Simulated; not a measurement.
L1₀ (CuAu-type) FePd, treated with PBE-D3(BJ) (PAW).

Numerical settings: plane-wave cutoff 520 eV, 20×20×16 k mesh (along the axes of the cell as run), Fermi–Dirac smearing 0.05 eV, spin-polarised with parallel moments, scalar-relativistic PAW data made under PBE.

A third-order Birch–Murnaghan fit to the energies gives V0 = 13.394 Å³/atom, B0 = 185 GPa, B′ = 5.3.

```
V (Å³/atom)  P (GPa)
-----------  -------
12.859          8.40
13.127             ?
13.395         -0.01
13.663         -3.49
13.931             ?
```

Q: Estimate the withheld pressures from this fit; the answers are the runs' own values.

A: 
- 13.127, P (GPa): 3.93
- 13.931, P (GPa): -6.55

The formula P = (3/2) B0 (x^(7/3) − x^(5/3)) [1 + (3/4)(B′ − 4)(x^(2/3) − 1)] with x = V0/V meets the computed pressures within 0.01 GPa when these rounded values are put in.

Shape and atoms are relaxed at each volume.

Note: the bulk modulus comes from volumes at which shape and atoms were relaxed.

The program is a first-principles code.
